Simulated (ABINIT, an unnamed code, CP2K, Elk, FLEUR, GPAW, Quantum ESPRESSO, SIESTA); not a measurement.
## Code comparison for K2S (Fm-3m, 3 atoms in the cell)

Self-consistent single point.

```
K2S
1.0
    0.00000     3.73649     3.73649
    3.73649     0.00000     3.73649
    3.73649     3.73649     0.00000
K S
2 1
Direct
  0.25000   0.25000   0.25000
  0.75000   0.75000   0.75000
  0.00000   0.00000   0.00000
```

All programs got the same cell, k-point mesh and kind of occupations (in the unnamed code's words: kpoints.mp_grid.grid = 6 6 6; scf.occupations.method = fermi_dirac; scf.occupations.width = 0.05 eV); potentials, basis and cutoffs are each program's usual ones.

| code | model | pressure (GPa) | gap on the mesh (eV) | k-points | cutoff |
|---|---|---|---|---|---|
| Elk | PBE, all-electron FP-LAPW, Elk's shipped species files, APW+lo basis with extra local orbitals | – | 2.317 | 16 | rgkmax 8 |
| unnamed code | PBE, default PAW files | -0.07 | 2.312 | 16 | 420 eV |
| Quantum ESPRESSO | PBE, GBRV 1.5 ultrasoft (PBE) pseudopotentials | -0.84 | 2.310 | 16 | 40 Ry |
| CP2K | PBE, GPW, DZVP-MOLOPT-SR-GTH basis, GTH-PBE potentials (GTH_POTENTIALS) | -0.02 | 2.373 | 112 | grid 500 Ry |
| GPAW | PBE, GPAW PAW datasets PBE (gpaw-data 1.0.1) | -0.10 | 2.313 | 16 | 600 eV |
| FLEUR | PBE, all-electron FLAPW (FLEUR), scalar-relativistic valence | – | 2.331 | 16 | Kmax 3.8 1/bohr |
| ABINIT | PBE, PAW (JTH v2.0 PBE PAW) | -0.03 | 2.310 | 16 | 21 Ha |
| SIESTA | GGA PBE, numerical atomic orbitals TZP, PseudoDojo PBE standard norm-conserving potentials (rewritten from UPF to PSML) | -0.20 | 2.020 | 132 | grid 400 Ry |

A dash marks a value that a program does not give, or that is left out as unsure.

Gaps are read on the mesh.

The spread over the programs that give each value: pressure within 0.82 GPa; gap on the mesh within 0.353 eV.

The starting cell has typed, rounded lattice constants, without a prior relaxation at this level. Its lattice was rescaled by a random factor within 2.5 % of one.

**Question.** Why do the programs differ, and what cannot be compared?

**Answer.** Differences of this kind can come from the potentials, where these differ, and from what each basis and cutoff leave unconverged. The zero of total energies and Fermi levels follows the potentials and each program's conventions, so they are not compared here. CP2K and SIESTA use small atom-centred bases, whose incompleteness enters pressures, forces and empty levels differently from a plane-wave cutoff. Elk and FLEUR treat all electrons, but the usual bases taken here (sphere radii, linearisation, local orbitals, empty states) were not tested for convergence, so the values are no reference for the others. The unnamed code's pressure is given at a fixed set of plane waves, as the other plane-wave codes print theirs. The programs reduce the same mesh by symmetry to different extents, which changes the work and not the result. In the gap, SIESTA (by 0.291) lies more than 0.12 eV from the median of the plane-wave programs.

The unnamed code is a program for electronic structure.

Keys are those of the unnamed code.
